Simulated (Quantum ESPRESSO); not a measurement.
# Convergence study of the plane-wave cutoff for CdTe (R3m, 2 atoms in the cell)

```yaml
crystal:
  lattice:
    - [2.29790, -1.32669, 3.75245]
    - [0.00000, 2.65339, 3.75245]
    - [-2.29790, -1.32669, 3.75245]
  atoms:
    - { symbol: Cd, position: [0.00444, 0.00444, 0.00444] }
    - { symbol: Te, position: [0.25000, 0.25000, 0.25000] }
```

Method of the run: PBE, GBRV 1.5 ultrasoft (PBE) pseudopotentials (plane waves; Quantum ESPRESSO 7.5).

Base settings: ecutwfc = 40 Ry; ecutrho = 200 Ry; occupations = smearing; smearing = fermi-dirac; degauss = 0.0036749 Ry; potentials = {Cd: cd_pbe_v1.uspp.F.UPF, Te: te_pbe_v1.uspp.F.UPF}; K_POINTS = automatic 3 3 3 0 0 0; conv_thr = 1e-10 Ry; mixing_beta = 0.5.

Moved along: ecutrho.

The second cell is the first with its lattice scaled by 0.98.

The mesh stays at the base's, so the ladder's end is converged at best in this setting alone.

Only quantities that move along the ladder and can be compared are tabulated.

The count of work is k-points × plane waves × bands × iterations; it is no time. 

The starting cell has typed, rounded lattice constants, without a prior relaxation at this level. Its lattice was rescaled by up to half a per cent. One atom was moved a little off its site on purpose. Spin-orbit coupling is off. In the base run, with a pressure of about 3 GPa the cell is away from its equilibrium volume at this level.

| ecutwfc | free energy less the last step's (meV/atom) | energy of the compressed cell less the first (meV/atom) | pressure (GPa) | largest difference of a force vector from the last step's (eV/Å) | gap on the mesh (eV) | count of work / last |
|---|---|---|---|---|---|---|
| 14 Ry | 16206.34 | -201.53 | -293.61 | 0.040 | 0.461 | 0.062 |
| 16 Ry | 6734.55 | 239.51 | -141.85 | 0.031 | 0.662 | 0.086 |
| 18 Ry | 2681.49 | 293.35 | -64.82 | 0.006 | 0.693 | 0.083 |
| 20 Ry | 1120.63 | 2.23 | -29.76 | 0.005 | 0.702 | 0.098 |
| 22 Ry | 384.92 | 118.06 | -9.60 | 0.006 | 0.689 | 0.11 |
| 24 Ry | 163.73 | 64.40 | -1.54 | 0.000 | 0.682 | 0.13 |
| 28 Ry | 81.60 | 62.95 | 3.37 | 0.003 | 0.675 | 0.16 |
| 32 Ry | 82.30 | 63.23 | 3.13 | 0.001 | 0.676 | 0.19 |
| 36 Ry | 67.86 | 62.12 | 2.90 | 0.000 | 0.677 | 0.23 |
| 40 Ry | 57.41 | 62.30 | 3.17 | 0.000 | 0.678 | 0.27 |
| 44 Ry | 55.50 | 62.37 | 3.33 | 0.000 | 0.678 | 0.28 |
| 48 Ry | 54.16 | 62.29 | 3.19 | 0.000 | 0.678 | 0.39 |
| 54 Ry | 41.50 | 62.45 | 2.82 | 0.000 | 0.678 | 0.42 |
| 60 Ry | 23.12 | 61.77 | 2.84 | 0.000 | 0.679 | 0.50 |
| 70 Ry | 10.13 | 62.31 | 3.27 | 0.000 | 0.679 | 0.69 |
| 80 Ry | 9.19 | 62.30 | 3.26 | 0.000 | 0.679 | 0.76 |
| 96 Ry | 0.00 | 62.45 | 3.19 | 0.000 | 0.679 | 1.0 |

Coarsest ecutwfc that holds the pressure within 0.5 GPa of the last step, with all finer ones: 28 Ry, at 0.16 of the last step's count of work; the step before is off by 4.7 GPa.

Coarsest ecutwfc that holds the free energy within 5 meV/atom: not settled: the last two steps still differ by 9.2 meV/atom, over half the tolerance, so the ladder does not show it.

Coarsest ecutwfc that holds the gap on the mesh within 0.02 eV of the last step, with all finer ones: 22 Ry, at 0.11 of the last step's count of work; the step before is off by 0.022 eV.

Two neighbours can agree and both be off: 28 Ry and 32 Ry differ by 0.70 meV/atom in the free energy, yet lie about 82 meV/atom from the last step.

At the lowest cutoff the pressure lies 297 GPa under the last step's, the usual sign of Pulay stress in an incomplete plane-wave basis.
